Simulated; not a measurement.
Electronic density of states of amorphous IGZO (In9Ga9Zn9O36), density 5.90 g/cm³, on a 2×2×2 Γ-centred mesh with a Gaussian width of 0.1 eV; energies count from the Fermi level, whose place inside the gap is arbitrary. Cell and mesh are small, so fine structure isn't converged. Level of theory: PBE, scalar-relativistic without spin-orbit coupling (plane waves to 420 eV, PAW). Sampling: a 2×2×2 Γ-centred mesh; Fermi-Dirac width 0.02 eV; no spin polarisation. At PBE the levels at the filled edge of the gap are localised (band-tail or defect states).

The cell was made by melting and quenching with the CHGNet potential and then relaxed with DFT. O atoms were pushed apart under 1.9 Å during the dynamics, to hinder bonds among them. The hot cell started wider than the set density and was brought back towards it in steps. It is the lowest in DFT energy of 2 quenches. It is a model cell: composition and starting density were chosen by hand, and all elements were melted together. No dispersion term was used. Its density started from a set value of 5.90 and ended at 5.90 g/cm³. The simulated quench (nominally 260 K/ps over its main leg) is rapid and tends to freeze in more defects than a deposited or slowly cooled glass has. A cell of this size samples the disorder only roughly. The volume was held where the preparation left it, at a PBE pressure of -0.2 GPa (tension). Stress components on the final sampling reach 2.3 GPa.

```csv
E - EF (eV),states/(eV atom)
-12.00,0.00
-11.90,0.00
-11.80,0.00
-11.70,0.00
-11.60,0.00
-11.50,0.00
-11.40,0.00
-11.30,0.00
-11.20,0.00
-11.10,0.00
-11.00,0.00
-10.90,0.00
-10.80,0.00
-10.70,0.00
-10.60,0.00
-10.50,0.00
-10.40,0.00
-10.30,0.00
-10.20,0.00
-10.10,0.00
-10.00,0.00
-9.90,0.00
-9.80,0.00
-9.70,0.00
-9.60,0.00
-9.50,0.00
-9.40,0.00
-9.30,0.00
-9.20,0.00
-9.10,0.00
-9.00,0.00
-8.90,0.00
-8.80,0.00
-8.70,0.00
-8.60,0.00
-8.50,0.00
-8.40,0.00
-8.30,0.00
-8.20,0.00
-8.10,0.00
-8.00,0.00
-7.90,0.00
-7.80,0.00
-7.70,0.00
-7.60,0.00
-7.50,0.00
-7.40,0.00
-7.30,0.00
-7.20,0.04
-7.10,0.17
-7.00,0.19
-6.90,0.14
-6.80,0.22
-6.70,0.29
-6.60,0.38
-6.50,0.42
-6.40,0.31
-6.30,0.33
-6.20,0.42
-6.10,0.48
-6.00,0.50
-5.90,0.55
-5.80,0.60
-5.70,0.71
-5.60,0.93
-5.50,1.12
-5.40,1.19
-5.30,1.24
-5.20,1.29
-5.10,1.32
-5.00,1.38
-4.90,1.36
-4.80,1.28
-4.70,1.14
-4.60,0.94
-4.50,0.81
-4.40,0.72
-4.30,0.73
-4.20,0.63
-4.10,0.57
-4.00,0.56
-3.90,0.64
-3.80,0.62
-3.70,0.59
-3.60,0.61
-3.50,0.64
-3.40,0.64
-3.30,0.61
-3.20,0.62
-3.10,0.64
-3.00,0.70
-2.90,0.69
-2.80,0.68
-2.70,0.67
-2.60,0.69
-2.50,0.70
-2.40,0.73
-2.30,0.76
-2.20,0.80
-2.10,0.85
-2.00,0.85
-1.90,0.79
-1.80,0.80
-1.70,0.83
-1.60,0.90
-1.50,0.95
-1.40,0.97
-1.30,0.98
-1.20,0.95
-1.10,0.81
-1.00,0.72
-0.90,0.72
-0.80,0.63
-0.70,0.52
-0.60,0.45
-0.50,0.37
-0.40,0.32
-0.30,0.12
-0.20,0.01
-0.10,0.00
0.00,0.00
0.10,0.00
0.20,0.00
0.30,0.02
0.40,0.01
0.50,0.00
0.60,0.00
0.70,0.00
0.80,0.00
0.90,0.00
1.00,0.00
1.10,0.00
1.20,0.00
1.30,0.00
1.40,0.01
1.50,0.03
1.60,0.04
1.70,0.05
1.80,0.06
1.90,0.03
2.00,0.01
2.10,0.03
2.20,0.06
2.30,0.10
2.40,0.06
2.50,0.07
2.60,0.09
2.70,0.09
2.80,0.04
2.90,0.03
3.00,0.05
3.10,0.06
3.20,0.07
3.30,0.12
3.40,0.15
3.50,0.17
3.60,0.18
3.70,0.19
3.80,0.22
3.90,0.22
4.00,0.24
4.10,0.23
4.20,0.21
4.30,0.22
4.40,0.21
4.50,0.22
4.60,0.25
4.70,0.23
4.80,0.21
4.90,0.26
5.00,0.31
5.10,0.29
5.20,0.29
5.30,0.32
5.40,0.31
5.50,0.26
5.60,0.24
5.70,0.31
5.80,0.30
5.90,0.26
6.00,0.31
6.10,0.33
6.20,0.29
6.30,0.32
6.40,0.32
6.50,0.33
6.60,0.29
6.70,0.31
6.80,0.33
6.90,0.33
7.00,0.34
7.10,0.33
7.20,0.37
7.30,0.39
7.40,0.32
7.50,0.31
7.60,0.34
7.70,0.34
```

The level gap on this mesh is 0.70 eV; the broadening fills part of it in the curve. The small separate peak near 0.3 eV is the bottom of the steep conduction band, caught at Γ alone; the empty stretch above it comes from the coarse mesh and is no second gap.
